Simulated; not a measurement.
The reference is an 8-atom supercell of ZrN in the rock salt structure (space group Fm-3m, No. 225; a = 4.595 Å) at its relaxed geometry.

Level of theory: PBE (PAW, no spin-orbit coupling), earlier PAW set.

One neutral defect a cell, atoms relaxed at fixed cell.

One change was made to it. Results:

```json
[
 {"quantity": "pressure", "base": "0.0 GPa", "after": "-0.3 GPa"},
 {"quantity": "largest displacement of a host atom from its site in the perfect cell", "base": "–", "after": "0.00 Å"}
]
```

Q: What was done to the base?
(A) Li interstitial (started 1.80 Å from the nearest host atom)
(B) N interstitial (started 1.99 Å from the nearest host atom), symmetric start
(C) N vacancy

A: C, N vacancy. For comparison, the pressure in the other runs: N interstitial (started 1.99 Å from the nearest host atom), symmetric start gives 31.9 GPa; Li interstitial (started 1.80 Å from the nearest host atom) gives 18.8 GPa.

In so small a cell the defect repeats every few ångströms: this is an ordered compound, not a dilute defect. Defects with a symmetric start kept the site's symmetry and may sit on a saddle; the others started slightly shaken. All final runs are without spin polarisation. An odd electron count without spin: Zr4N3, ZrN, Zr4N5 and LiZr4N4.
